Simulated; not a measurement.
We look at the surface energy of the Zr2ZnN(0001) slab, the mean of its two faces. Reaction: 4 Zr2ZnN (P6₃/mmc) → cell A.

Cell A: a slab of Zr2ZnN (P6₃/mmc) cut along (0001), 16 atoms, hexagonal cell of 3.29 Å (9.4 Å²), symmetry P3m1, 25.8 Å thick under 16 Å of vacuum, in-plane vectors held at the crystal's; planes from bottom to top: (Zn | Zr | N | Zr) × 4, its two faces unlike (dipole correction applied); all atoms within 0.5 Å of the crystal's sites, so no reconstruction; the host is a structure built by hand that this text hasn't matched to a measured one; spin state with PBE: run without spin, k-point mesh 16×16×1.
```yaml
crystal:
  lattice:
    - [3.28683, 0.00000, 0.00000]
    - [-1.64342, 2.84648, 0.00000]
    - [0.00000, 0.00000, 41.89040]
  atoms:
    - { symbol: Zr, position: [0.66667, 0.33333, 0.30434] }
    - { symbol: Zr, position: [0.33333, 0.66667, 0.24474] }
    - { symbol: Zr, position: [0.33333, 0.66667, 0.80841] }
    - { symbol: Zr, position: [0.66667, 0.33333, 0.41348] }
    - { symbol: Zn, position: [0.66667, 0.33333, 0.19286] }
    - { symbol: Zn, position: [0.33333, 0.66667, 0.35893] }
    - { symbol: N, position: [0.00000, 0.00000, 0.27488] }
    - { symbol: N, position: [0.00000, 0.00000, 0.77847] }
    - { symbol: Zr, position: [0.66667, 0.33333, 0.64056] }
    - { symbol: Zr, position: [0.33333, 0.66667, 0.58155] }
    - { symbol: Zr, position: [0.33333, 0.66667, 0.47252] }
    - { symbol: Zr, position: [0.66667, 0.33333, 0.74961] }
    - { symbol: Zn, position: [0.66667, 0.33333, 0.52704] }
    - { symbol: Zn, position: [0.33333, 0.66667, 0.69510] }
    - { symbol: N, position: [0.00000, 0.00000, 0.61104] }
    - { symbol: N, position: [0.00000, 0.00000, 0.44305] }
```

Reference: Zr2ZnN (P6₃/mmc), 8 atoms in the cell, a perfect crystal on lattice vectors that match the other cells'; this is a structure built by hand that this text hasn't matched to a measured one, k-point mesh 16×16×3 on the run's own vectors.

Plane-wave PAW calculations with the program, its default PAW set, cutoff 420 eV. The structures are at rest with PBE, within the held lattices. Neutral cells; Fermi-Dirac smearing of at most 0.10 eV in the solids, energies taken to zero width. A dispersion term (D3(BJ), or D4 for r2SCAN) was computed beside these levels and is taken off wherever the name lacks it. Static lattices, no vibrational contributions. No structure search was made; lower ones may exist. Values are for these cell sizes.

Question: What is the computed value (PBE)?

Answer: 1.52 J/m², for 4 Zr2ZnN (P6₃/mmc) → cell A.
